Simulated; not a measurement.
AlB2-type AlB₂, treated with PBE (PAW).

Run with plane-wave cutoff 520 eV, 18×18×12 k mesh (along the axes of the cell as run), Fermi–Dirac smearing 0.1 eV, perturbation theory, scalar-relativistic PAW data made under PBE.

Computed at the level's own relaxed cell.

```yaml
crystal:
  lattice:
    - [3.00817, 0.00000, 0.00000]
    - [-1.50409, 2.60516, 0.00000]
    - [0.00000, 0.00000, 3.28784]
  atoms:
    - { symbol: Al, position: [0.00000, 0.00000, 0.00000] }
    - { symbol: B, position: [0.66667, 0.33333, 0.50000] }
    - { symbol: B, position: [0.33333, 0.66667, 0.50000] }
```

Harmonic phonon frequencies (cm⁻¹; i marks an imaginary mode):

| q point | frequencies |
|---|---|
| Γ | 0 0 0 284 284 414 489 966 966 |
| M | 193 204 333 355 389 446 810 815 889 |
| K | 250 288 288 392 392 653 728 728 905 |

No imaginary mode appears at these points.
